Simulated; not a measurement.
Start of a relaxation of (CdS)11/(CdSe)1 wurtzite (0001) superlattice on CdS:

```yaml
crystal:
  lattice:
    - [4.19629, 0.00000, 0.00000]
    - [-2.09815, 3.63410, 0.00000]
    - [0.00000, 0.00000, 41.23643]
  atoms:
    - { symbol: Cd, position: [0.33333, 0.66667, 0.00000] }
    - { symbol: S, position: [0.33333, 0.66667, 0.06227] }
    - { symbol: Cd, position: [0.66667, 0.33333, 0.08280] }
    - { symbol: S, position: [0.66667, 0.33333, 0.14507] }
    - { symbol: Cd, position: [0.33333, 0.66667, 0.16561] }
    - { symbol: S, position: [0.33333, 0.66667, 0.22788] }
    - { symbol: Cd, position: [0.66667, 0.33333, 0.24841] }
    - { symbol: S, position: [0.66667, 0.33333, 0.31068] }
    - { symbol: Cd, position: [0.33333, 0.66667, 0.33121] }
    - { symbol: S, position: [0.33333, 0.66667, 0.39348] }
    - { symbol: Cd, position: [0.66667, 0.33333, 0.41402] }
    - { symbol: S, position: [0.66667, 0.33333, 0.47629] }
    - { symbol: Cd, position: [0.33333, 0.66667, 0.49682] }
    - { symbol: S, position: [0.33333, 0.66667, 0.55909] }
    - { symbol: Cd, position: [0.66667, 0.33333, 0.57963] }
    - { symbol: S, position: [0.66667, 0.33333, 0.64189] }
    - { symbol: Cd, position: [0.33333, 0.66667, 0.66243] }
    - { symbol: S, position: [0.33333, 0.66667, 0.72470] }
    - { symbol: Cd, position: [0.66667, 0.33333, 0.74523] }
    - { symbol: S, position: [0.66667, 0.33333, 0.80750] }
    - { symbol: Cd, position: [0.33333, 0.66667, 0.82804] }
    - { symbol: S, position: [0.33333, 0.66667, 0.89031] }
    - { symbol: Cd, position: [0.66667, 0.33333, 0.91084] }
    - { symbol: Se, position: [0.66667, 0.33333, 0.97789] }
```

The numbers are results of PBE (plane waves to 420 eV, PAW), not measurements. Scalar-relativistic, without spin–orbit coupling. Its k-point mesh 9×9×1, Fermi–Dirac width 0.01 eV.

Held fixed: cell quantities a, b, angles; free forces relaxed under 0.02 eV/Å.

**Question.** What does it relax into, and how much energy is released?

**Answer.** The energy falls by 0.039 eV, and the end has space group P3m1, which the start had and the run cannot lower.

```yaml
crystal:
  lattice:
    - [4.19629, 0.00000, 0.00000]
    - [-2.09815, 3.63410, 0.00000]
    - [0.00000, 0.00000, 41.26360]
  atoms:
    - { symbol: Cd, position: [0.33333, 0.66667, 0.00050] }
    - { symbol: S, position: [0.33333, 0.66667, 0.06263] }
    - { symbol: Cd, position: [0.66667, 0.33333, 0.08311] }
    - { symbol: S, position: [0.66667, 0.33333, 0.14541] }
    - { symbol: Cd, position: [0.33333, 0.66667, 0.16587] }
    - { symbol: S, position: [0.33333, 0.66667, 0.22817] }
    - { symbol: Cd, position: [0.66667, 0.33333, 0.24863] }
    - { symbol: S, position: [0.66667, 0.33333, 0.31092] }
    - { symbol: Cd, position: [0.33333, 0.66667, 0.33138] }
    - { symbol: S, position: [0.33333, 0.66667, 0.39367] }
    - { symbol: Cd, position: [0.66667, 0.33333, 0.41412] }
    - { symbol: S, position: [0.66667, 0.33333, 0.47642] }
    - { symbol: Cd, position: [0.33333, 0.66667, 0.49687] }
    - { symbol: S, position: [0.33333, 0.66667, 0.55916] }
    - { symbol: Cd, position: [0.66667, 0.33333, 0.57961] }
    - { symbol: S, position: [0.66667, 0.33333, 0.64190] }
    - { symbol: Cd, position: [0.33333, 0.66667, 0.66235] }
    - { symbol: S, position: [0.33333, 0.66667, 0.72465] }
    - { symbol: Cd, position: [0.66667, 0.33333, 0.74510] }
    - { symbol: S, position: [0.66667, 0.33333, 0.80739] }
    - { symbol: Cd, position: [0.33333, 0.66667, 0.82786] }
    - { symbol: S, position: [0.33333, 0.66667, 0.89017] }
    - { symbol: Cd, position: [0.66667, 0.33333, 0.91062] }
    - { symbol: Se, position: [0.66667, 0.33333, 0.97557] }
```
